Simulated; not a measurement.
Structure of amorphous Si$_{22}$O$_{22}$C$_{11}$N$_{11}$H$_{8}$ (periodic cell):

```
C11H8N11O22Si22
1.0
    9.82738    -0.07879     0.24500
   -0.07879    10.17250    -0.01833
    0.24500    -0.01833     9.60149
Si O C N H
22 22 11 11 8
Cartesian
  1.54825   2.00756   5.60642
  7.14257   8.92496   2.14893
  7.42238   7.08356   0.61455
  8.98237   5.73635   2.80837
  7.63153   9.28738   9.26003
  4.97725   1.62536   0.33553
  4.85892   2.88417   7.99123
  3.44644   7.84423   8.95574
  7.03888   9.13466   6.68988
  0.93371   3.18869   3.11534
  9.00117   8.27547   4.52281
  0.87799   6.53243   9.58214
  3.25530   1.17153   4.09363
  0.51956   1.72193   0.39688
  2.65443   5.62533   4.17694
  5.10538   9.13195   4.34428
  4.33717   5.76445   6.63679
  7.09677   6.20971   5.28635
  0.45742   3.90345   7.70140
  0.23000  10.00452   7.58954
  5.65102   1.62376   5.58642
  7.90306   3.99069   6.01434
  0.51370   0.30780   9.19965
  4.47149   2.01620   6.68047
  1.05759   0.92120   6.71198
  4.53341  10.13191   0.24998
  8.71244   3.67971   7.42351
  6.18419   2.07494   8.63643
  1.47083   3.39494   6.50990
  3.90533   2.44289   9.29240
  5.84125   9.58006   2.90673
  3.56125   9.75393   4.35166
  0.32486   9.29397   4.96986
  7.54824   6.02014   3.66165
  4.76356   1.86357   4.22680
  1.06974   8.57706   7.56771
  6.86849   2.70957   5.70407
  0.77105   2.98462   9.01487
  0.44967   2.25480   4.39235
  3.08054   5.27559   5.73404
  2.18765   4.16575   3.54233
  3.91212   6.94434   7.66574
  8.85190   1.85937   1.48536
  8.41169   9.07725   3.19205
  4.88783   9.16173   8.90651
  8.63079   3.11189   1.83552
  1.66514   1.88957   1.93306
  4.86849   7.27191   4.40145
  3.00070   6.98913   1.08559
  9.31520   3.95212   2.60727
  1.60399   8.05431   8.72230
  4.00404   6.71354   3.43450
  5.70479   2.46202   1.78362
  3.92250   7.22811   2.11432
  0.19736   6.82411   3.75703
  8.97359   6.47920   1.20932
  0.72943   5.52834   8.15685
  1.88453   6.26823   1.13661
  8.34378   9.76639   7.69298
  7.72143   7.84461   5.67651
  6.02412  10.07414   5.62098
  5.04925   4.54742   7.66076
  2.65980   1.21154   2.39898
  6.07532   8.99435   8.31306
  1.33359   6.76402   4.34573
  5.40732   6.42200   5.46229
  1.13317   8.72238   5.02793
  4.96003   3.03396   2.33677
  4.72272   7.90356   1.82225
  6.26003   1.82795   2.46858
  5.43975   5.02444   8.48299
  8.91764   3.96734   4.94744
  6.40803   3.16658   1.31310
  0.96790   6.09975   7.34200
```

Methods: PBE, scalar-relativistic without spin-orbit coupling; r2SCAN, scalar-relativistic without spin-orbit coupling; HSE06, scalar-relativistic without spin-orbit coupling. Neutral PBE cell, which sets geometry, pressure and energy: sampling: a 2×2×2 Γ-centred mesh; Fermi-Dirac width 0.02 eV; collinear spin, started from a total moment of 1 μB. In the spin-polarised cell the level spacing at the Fermi energy can part levels of unlike spin. Exact exchange is cut at the faces of this 10 Å cell, which leaves hybrid gaps a finite-size error.

Preparation: random packing, a CHGNet melt and quench, and a DFT relaxation. O and N atoms were pushed apart under 1.9 Å during the dynamics, to hinder bonds among them. The hot cell started wider than the set density and was brought back towards it in steps. It is the lowest in DFT energy of 2 quenches. It is a model cell: composition and starting density were chosen by hand, and all elements were melted together. No dispersion term was used. Its density started from a set value of 2.20 and ended at 2.19 g/cm³. Cooling (nominally 470 K/ps over its main leg) ran many orders faster than in experiment, which tends to leave more defects and strain. One small periodic cell is one sample of the glass; other quenches scatter about these values. Volume and shape were free in the relaxation.

**Question.** Give the pressure and the spacing of the highest filled and lowest empty levels.

**Answer.** 
| Quantity | Value |
|---|---|
| Pressure on a 2×2×2 Γ-centred mesh | 0.2 kbar |
| Largest force and stress component on that mesh (the relaxation ran on the zone centre alone) | 0.10 eV/Å and 0.1 GPa |
| Level spacing at the Fermi energy on a 2×2×2 Γ-centred mesh (PBE) | 0.43 eV |
| Level spacing at the Fermi energy at the zone centre (PBE) | 0.53 eV |
| Level spacing at the Fermi energy at the zone centre (r2SCAN) | 0.74 eV |
| Level spacing at the Fermi energy at the zone centre (HSE06) | 1.20 eV |
| Distance between the nearest levels spread over more than a fifth of the atoms or a third of the atoms of their main element (six at least) (PBE, zone centre) | 0.53 eV |
| Net moment | 1.00 μB (unpaired spins of both signs, a broken-symmetry state) |

**Question.** At PBE and the zone centre, how localised are the states just below and above the Fermi level (participation number: the atoms over which a state spreads)?

**Answer.** The highest filled state is spread over 11.3 atoms' worth, largest on C48, with weights by element (charge in smoothed Voronoi cells) C 0.37, Si 0.29, N 0.24. The lowest empty state is spread over 9.7 atoms' worth, largest on Si3, with weights by element (charge in smoothed Voronoi cells) Si 0.52, C 0.19, N 0.15.

Cut-offs for bonds: Si-Si 2.60 Å, Si-O 1.92 Å, Si-C 2.19 Å, Si-N 2.08 Å, Si-H 1.70 Å, O-O 1.58 Å, O-C 1.58 Å, O-N 1.64 Å, O-H 1.20 Å, C-C 1.78 Å, C-N 1.66 Å, C-H 1.32 Å, N-N 1.70 Å, N-H 1.26 Å, H-H 0.90 Å. Two cations that share two anions don't count as bonded, nor two that share one unless they lie closer than Si-Si 2.38 Å, Si-C 2.00 Å, C-C 1.63 Å.

A PBE run started with 1 μB on atoms that lack a bond or may hold spare charge kept moments, at no lower energy.
